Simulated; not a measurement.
Starting structure for F on the (100) surface of silicon (p(2x2) alternately buckled dimers; a constructed slab, bottom: monofluoride dimers), one in a cell of 60 Å², started at the site 'top Si #2'.

```yaml
crystal:
  lattice:
    - [7.73575, 0.00000, 0.00000]
    - [0.00000, 7.73575, 0.00000]
    - [0.00000, 0.00000, 30.50000]
  atoms:
    - { symbol: Si, position: [0.34226, 0.00000, 0.37232] }
    - { symbol: Si, position: [0.66082, 0.00000, 0.37206] }
    - { symbol: Si, position: [0.34084, 0.50000, 0.37222] }
    - { symbol: Si, position: [0.65934, 0.50000, 0.37210] }
    - { symbol: Si, position: [0.25000, 0.25000, 0.41095] }
    - { symbol: Si, position: [0.75000, 0.25000, 0.41095] }
    - { symbol: Si, position: [0.25000, 0.75000, 0.41095] }
    - { symbol: Si, position: [0.75000, 0.75000, 0.41095] }
    - { symbol: Si, position: [0.00000, 0.25000, 0.45579] }
    - { symbol: Si, position: [0.50000, 0.25000, 0.45579] }
    - { symbol: Si, position: [0.00000, 0.75000, 0.45579] }
    - { symbol: Si, position: [0.50000, 0.75000, 0.45579] }
    - { symbol: Si, position: [0.99109, 0.00000, 0.50049] }
    - { symbol: Si, position: [0.50183, 0.00000, 0.50081] }
    - { symbol: Si, position: [0.99774, 0.50000, 0.50056] }
    - { symbol: Si, position: [0.50816, 0.50000, 0.50077] }
    - { symbol: Si, position: [0.24573, 0.00000, 0.54206] }
    - { symbol: Si, position: [0.74530, 0.00000, 0.54869] }
    - { symbol: Si, position: [0.25380, 0.50000, 0.54208] }
    - { symbol: Si, position: [0.75328, 0.50000, 0.54867] }
    - { symbol: Si, position: [0.24815, 0.24996, 0.58580] }
    - { symbol: Si, position: [0.75073, 0.24994, 0.59498] }
    - { symbol: Si, position: [0.24815, 0.75004, 0.58580] }
    - { symbol: Si, position: [0.75073, 0.75006, 0.59498] }
    - { symbol: Si, position: [0.01345, 0.23487, 0.63656] }
    - { symbol: Si, position: [0.48578, 0.26496, 0.63583] }
    - { symbol: Si, position: [0.01345, 0.76513, 0.63656] }
    - { symbol: Si, position: [0.48578, 0.73504, 0.63583] }
    - { symbol: Si, position: [0.08268, 0.00000, 0.68490] }
    - { symbol: Si, position: [0.36971, 0.00000, 0.65922] }
    - { symbol: Si, position: [0.12998, 0.50000, 0.65955] }
    - { symbol: Si, position: [0.41830, 0.50000, 0.68427] }
    - { symbol: F, position: [0.27587, 0.00000, 0.32195] }
    - { symbol: F, position: [0.72419, 0.00000, 0.32143] }
    - { symbol: F, position: [0.27387, 0.50000, 0.32191] }
    - { symbol: F, position: [0.72280, 0.50000, 0.32147] }
    - { symbol: F, position: [0.41830, 0.50000, 0.74064] }
```

Computed with PBE (plane waves to 420 eV, PAW).

Set-up: 37 atoms, 11.1 Å thick at the start with caps and adatoms under the adsorbate (thin: gaps and levels are the slab's own); mesh 3x3x1; 0.01 eV smearing; dipole correction on; 16 atoms held, the rest relaxed; start symmetry kept, larger cells not searched; spin-polarised, no spin-orbit, no U, no dispersion correction. Held atoms (counted from 1): 1, 2, 3, 4, 5, 6, 7, 8, 9, 10, 11, 12, 33, 34, 35, 36.

Problem. Which atoms move most when this structure relaxes, how far, and what energy is gained?

Solution. the energy falls by 0.66 eV. The run ends with a moment of 0.3 μB a cell, a value that depends on the mesh. At the end it is bonded to Si. In PBE it is, or lies within 0.03 eV of, the lowest of the starts that converged. Moves over a fifth of the largest (Å, atoms counted from 1):

```
atom     Δx    Δy     Δz
----  -----  ----  -----
F37    0.36  0.00  -0.50
Si31  -0.30  0.00   0.24
Si32  -0.17  0.00  -0.32
```

Path of the relaxation:

| step | E − E_final (eV) | largest force component (eV/Å) |
|---|---|---|
| 1 | 0.655 | 2.109 |
| 2 | 0.261 | 1.886 |
| 3 | 0.117 | 1.572 |
| 4 | 0.080 | 1.363 |
| 5 | 0.023 | 0.516 |
| 7 | 0.004 | 0.165 |
| 9 | 0.000 | 0.021 |
